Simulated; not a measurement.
(AlAs)7/(CuBr)7 zinc blende (110) superlattice on AlAs

A (110) superlattice of 7 layers of AlAs and 7 of CuBr (both in the zinc blende type), in-plane lattice that of AlAs; the cell holds Al7As7Cu7Br7. Offsets are the edge of CuBr less that of AlAs.

Level of theory: PBE (plane waves to 420 eV, PAW). No spin–orbit coupling; PBE gaps are too small against experiment. Its k-point mesh 6×4×1, Fermi–Dirac width 0.01 eV.

period: 28.40 Å
in-plane lattice vector: 4.051 Å
PBE gap of the superlattice over the mesh and listed points off it: 0.81 eV
valence offset, CuBr less AlAs (PBE): +0.37 eV
conduction offset, CuBr less AlAs (PBE): -0.71 eV
alignment (PBE): type I (straddling)

```yaml
crystal:
  lattice:
    - [4.05122, 0.00000, 0.00000]
    - [0.00000, 5.72716, 0.00000]
    - [0.00000, 0.00000, 28.39924]
  atoms:
    - { symbol: Al, position: [0.00000, 0.99595, 0.00475] }
    - { symbol: As, position: [0.50000, 0.23215, 0.99855] }
    - { symbol: Al, position: [0.50000, 0.46790, 0.07096] }
    - { symbol: As, position: [0.00000, 0.71833, 0.07112] }
    - { symbol: Al, position: [0.00000, 0.97103, 0.14259] }
    - { symbol: As, position: [0.50000, 0.22112, 0.14274] }
    - { symbol: Al, position: [0.50000, 0.47042, 0.21397] }
    - { symbol: As, position: [0.00000, 0.72054, 0.21397] }
    - { symbol: Al, position: [0.00000, 0.97103, 0.28534] }
    - { symbol: As, position: [0.50000, 0.22112, 0.28519] }
    - { symbol: Al, position: [0.50000, 0.46790, 0.35698] }
    - { symbol: As, position: [0.00000, 0.71833, 0.35682] }
    - { symbol: Al, position: [0.00000, 0.99595, 0.42318] }
    - { symbol: As, position: [0.50000, 0.23215, 0.42938] }
    - { symbol: Cu, position: [0.50000, 0.48249, 0.49321] }
    - { symbol: Br, position: [0.00000, 0.76622, 0.50097] }
    - { symbol: Cu, position: [0.00000, 0.03673, 0.57038] }
    - { symbol: Br, position: [0.50000, 0.28340, 0.57254] }
    - { symbol: Cu, position: [0.50000, 0.53605, 0.64330] }
    - { symbol: Br, position: [0.00000, 0.78517, 0.64231] }
    - { symbol: Cu, position: [0.00000, 0.03269, 0.71397] }
    - { symbol: Br, position: [0.50000, 0.28326, 0.71397] }
    - { symbol: Cu, position: [0.50000, 0.53605, 0.78464] }
    - { symbol: Br, position: [0.00000, 0.78517, 0.78563] }
    - { symbol: Cu, position: [0.00000, 0.03673, 0.85756] }
    - { symbol: Br, position: [0.50000, 0.28340, 0.85539] }
    - { symbol: Cu, position: [0.50000, 0.48249, 0.93472] }
    - { symbol: Br, position: [0.00000, 0.76622, 0.92697] }
```
